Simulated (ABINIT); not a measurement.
## Worked example: self-consistent single point of FeO (Fm-3m, 4 atoms in the cell) in ABINIT

Level of theory: PBE, norm-conserving pseudopotentials (PseudoDojo nc-sr-05 PBE standard) (plane waves; ABINIT 10.0.3).

The input file:

```
# FeO, PseudoDojo nc-sr-05 PBE standard
pp_dirpath "./"
pseudos "Fe.upf, O.upf"
acell 10.2690238320 10.2690238320 10.2690238320
rprim
         0.8164965196    0.4082483518    0.4082483518
         0.4082483518    0.8164965196    0.4082483518
         0.4082483518    0.4082483518    0.8164965196
natom 4
ntypat 2
znucl 26 8
typat 1 1 2 2
xcart
         0.0000000000    0.0000000000    0.0000000000
         8.3846231632    8.3846231632    8.3846231632
         4.1923115816    4.1923115816    4.1923115816
        12.5769347449   12.5769347449   12.5769347449
chkprim 0
ecut 1225 eV
nsppol 2
spinat
      0 0 4
      0 0 -4
      0 0 0
      0 0 0
occopt 3
tsmear 0.00036749
nband 29
kptopt 1
ngkpt 7 7 7
nshiftk 1
shiftk 0 0 0
nstep 60
toldfe 1.0e-09
prtwf 0
prtden 0
prtvol 1
```

Log, with long lists cut:

```
 Magnetic group, Shubnikov type IV
 Fedorov space group R-3 m (#166)
 Magnetic Bravais lattice hR_I (rhombohedral, centered magnetic, #31)

 -outvars: echo values of preprocessed input variables --------
            acell      1.0269023832E+01  1.0269023832E+01  1.0269023832E+01 Bohr
          chkprim           0
             ecut      4.50179236E+01 Hartree
              ixc     -101130
         kptrlatt        7    0    0      0    7    0      0    0    7
          kptrlen      4.15017532E+01
            natom           4
            nband          29
            ngfft          64      64      64
             nkpt          44
           nspden           2
           nsppol           2
            nstep          60
             nsym          24
           ntypat           2
           occopt           3
            rprim      8.1649651960E-01  4.0824835180E-01  4.0824835180E-01
                       4.0824835180E-01  8.1649651960E-01  4.0824835180E-01
                       4.0824835180E-01  4.0824835180E-01  8.1649651960E-01
          spgroup         166
           spinat      0.0000000000E+00  0.0000000000E+00  4.0000000000E+00
                       0.0000000000E+00  0.0000000000E+00 -4.0000000000E+00
                       0.0000000000E+00  0.0000000000E+00  0.0000000000E+00
                       0.0000000000E+00  0.0000000000E+00  0.0000000000E+00
           toldfe      1.00000000E-09 Hartree
           tsmear      3.67490000E-04 Hartree
            typat      1  1  2  2
             xred     -2.0171087023E-12 -2.0171087023E-12 -2.0170531911E-12
                       5.0000000000E-01  5.0000000000E-01  5.0000000000E-01
                       2.5000000000E-01  2.5000000000E-01  2.5000000000E-01
                       7.5000000000E-01  7.5000000000E-01  7.5000000000E-01
            znucl       26.00000    8.00000

== DATASET  1 ==================================================================

 Real(R)+Recip(G) space primitive vectors, cartesian coordinates (Bohr,Bohr^-1):
 R(1)=  8.3846222  4.1923121  4.1923121  G(1)=  0.1788990 -0.0596330 -0.0596330
 R(2)=  4.1923121  8.3846222  4.1923121  G(2)= -0.0596330  0.1788990 -0.0596330
 R(3)=  4.1923121  4.1923121  8.3846222  G(3)= -0.0596330 -0.0596330  0.1788990
 Unit cell volume ucvol=  2.9472729E+02 bohr^3
 Angles (23,13,12)=  3.35572994E+01  3.35572994E+01  3.35572994E+01 degrees

 getcut: wavevector=  0.0000  0.0000  0.0000  ngfft=  64  64  64
         ecut(hartree)=     45.018   => boxcut(ratio)=   2.06395

12 -101130 2 -1 1426                          pspcod,pspxc,lmax,lloc,mmax
     nproj     2     2     2

12 -101130 2 -1 936                           pspcod,pspxc,lmax,lloc,mmax
     nproj     2     2     1

   1.86543057E+03                                ecore*ucvol(ha*bohr**3)

_setup2: Arith. and geom. avg. npw (full set) are    4251.362    4251.344

--- !BeginCycle
solver: {iscf: 7, nstep: 60, nline: 4, wfoptalg: 0, }
tolerances: {toldfe: 1.00E-09, }
...

     iter   Etot(hartree)     deltaE(h) residm    vres2    magn
 ETOT  1  -283.01555513355    -2.83E+02 3.01E-01 5.46E+03 0.068
 ETOT  2  -280.16511328756     2.85E+00 5.18E-02 1.14E+05 1.463
 ETOT  3  -282.59679366319    -2.43E+00 2.43E-02 7.60E+04 1.994
 ETOT  4  -283.62496919199    -1.03E+00 5.71E-03 5.17E+03 0.650
 ETOT  5  -283.71038157004    -8.54E-02 5.39E-03 2.27E+02 0.026
 ETOT  6  -283.71556616611    -5.18E-03 2.42E-03 9.71E+01 0.071
   [... 9 lines left out ...]
 ETOT 16  -283.71818587918    -9.49E-07 7.86E-05 8.77E-03 0.001
 ETOT 17  -283.71818599992    -1.21E-07 9.97E-05 6.60E-05 0.000
 ETOT 18  -283.71818600165    -1.73E-09 8.03E-05 2.06E-05 0.000
 ETOT 19  -283.71818600180    -1.46E-10 8.36E-05 1.30E-05 0.000
 ETOT 20  -283.71818600191    -1.16E-10 1.19E-04 5.76E-06 0.000

 At SCF step   20, etot is converged :
  for the second time, diff in etot=  1.156E-10 < toldfe=  1.000E-09

 Cartesian components of stress tensor (hartree/bohr^3)
  sigma(1 1)=  4.78308398E-04  sigma(3 2)= -8.47468044E-05
  sigma(2 2)=  4.78308398E-04  sigma(3 1)= -8.47468044E-05
  sigma(3 3)=  4.78308398E-04  sigma(2 1)= -8.47468044E-05

 Integrated electronic and magnetization densities in atomic spheres:
 Radius=ratsph(iatom), smearing ratsm=  0.0000. Diff(up-dn)=approximate z local magnetic moment.
 Atom    Radius    up_density   dn_density  Total(up+dn)  Diff(up-dn)
    1   2.00000     8.653343     5.204986     13.858329     3.448357
    2   2.00000     5.205006     8.653344     13.858350    -3.448338
    3   2.00000     3.065473     3.065472      6.130945     0.000001
    4   2.00000     3.065473     3.065472      6.130945     0.000001
  Sum:             19.989295    19.989274     39.978569     0.000021
 Total magnetization (from the atomic spheres):             0.000021
 Total magnetization (exact up - dn):                       0.000023

 ----iterations are completed or convergence reached----

 reduced coordinates (array xred) for    4 atoms
      -0.000000000002     -0.000000000002     -0.000000000002
       0.499999999998      0.499999999998      0.499999999998
       0.249999999998      0.249999999998      0.249999999998
       0.749999999998      0.749999999998      0.749999999998
 cartesian forces (eV/Angstrom) at end:
    1      0.00000000000000    -0.00000000000000    -0.00000000000000
    2      0.00000000000000    -0.00000000000000    -0.00000000000000
    3     -0.00000000000000     0.00000000000000     0.00000000000000
    4     -0.00000000000000     0.00000000000000     0.00000000000000
 frms,max,avg= 3.1621389E-27 4.9541194E-27   0.000E+00  0.000E+00  0.000E+00 e/A
 length scales= 10.269023832000 10.269023832000 10.269023832000 bohr
              =  5.434133366362  5.434133366362  5.434133366362 angstroms
 Fermi (or HOMO) energy (hartree) =   0.33881   Average Vxc (hartree)=  -0.44429
 Magnetization (Bohr magneton)=  2.30789971E-05
 Total spin up =  2.20000115E+01   Total spin down =  2.19999885E+01
 Eigenvalues (hartree) for nkpt=  44  k points, SPIN UP:
 kpt#   1, nband= 29, wtk=  0.00292, kpt=  0.0000  0.0000  0.0000 (reduced coord)
  -2.95872   -2.81983   -1.71965   -1.71283   -1.71283   -1.57091   -1.56906   -1.56906
  -0.39524   -0.35939    0.04849    0.12646    0.12646    0.20882    0.21078    0.21098
   0.21098    0.21332    0.21332    0.25282    0.25282    0.33389    0.33390    0.33390
   0.34980    0.40286    0.40286    0.48312    0.63339
      occupation numbers for kpt#   1
   1.00000    1.00000    1.00000    1.00000    1.00000    1.00000    1.00000    1.00000
   1.00000    1.00000    1.00000    1.00000    1.00000    1.00000    1.00000    1.00000
   1.00000    1.00000    1.00000    1.00000    1.00000    1.00000    1.00000    1.00000
   0.00000    0.00000    0.00000    0.00000    0.00000
 prteigrs : prtvol=0 or 1, do not print more k-points.

 Eigenvalues (hartree) for nkpt=  44  k points, SPIN DOWN:
 kpt#   1, nband= 29, wtk=  0.00292, kpt=  0.0000  0.0000  0.0000 (reduced coord)
  -2.95872   -2.81983   -1.71965   -1.71284   -1.71284   -1.57091   -1.56906   -1.56906
  -0.39524   -0.35939    0.04849    0.12646    0.12646    0.20882    0.21078    0.21098
   0.21098    0.21332    0.21332    0.25282    0.25282    0.33389    0.33390    0.33390
   0.34980    0.40286    0.40286    0.48312    0.63339
      occupation numbers for kpt#   1
   1.00000    1.00000    1.00000    1.00000    1.00000    1.00000    1.00000    1.00000
   1.00000    1.00000    1.00000    1.00000    1.00000    1.00000    1.00000    1.00000
   1.00000    1.00000    1.00000    1.00000    1.00000    1.00000    1.00000    1.00000
   0.00000    0.00000    0.00000    0.00000    0.00000
 prteigrs : prtvol=0 or 1, do not print more k-points.

--- !EnergyTerms
comment             : Components of total free energy in Hartree
kinetic             :  1.37858845289356E+02
hartree             :  7.83662944574674E+01
xc                  : -4.39321272869146E+01
Ewald energy        : -1.84624730084729E+02
psp_core            :  6.32934446401441E+00
local_psp           : -2.58267908291353E+02
non_local_psp       : -1.94478204788961E+01
internal            : -2.83718101931055E+02
'-kT*entropy'       : -8.40708573218873E-05
total_energy        : -2.83718186001912E+02
total_energy_eV     : -7.72036446736091E+03
band_energy         : -2.81706504931361E+01
...

-Cartesian components of stress tensor (GPa)         [Pressure= -1.4072E+01 GPa]
- sigma(1 1)=  1.40723165E+01  sigma(3 2)= -2.49333665E+00
- sigma(2 2)=  1.40723165E+01  sigma(3 1)= -2.49333665E+00
- sigma(3 3)=  1.40723165E+01  sigma(2 1)= -2.49333665E+00

 Calculation completed.
```

The run converged in 20 iterations.

The starting cell has typed, rounded lattice constants, without a prior relaxation at this level. Its lattice was rescaled by a random factor within 2.5 % of one. The magnetic order is the one reached from the typed start; others were not searched systematically. With a pressure of about -14 GPa the cell is away from its equilibrium volume at this level.

Cost on one core of a shared machine: roughly 10 min.
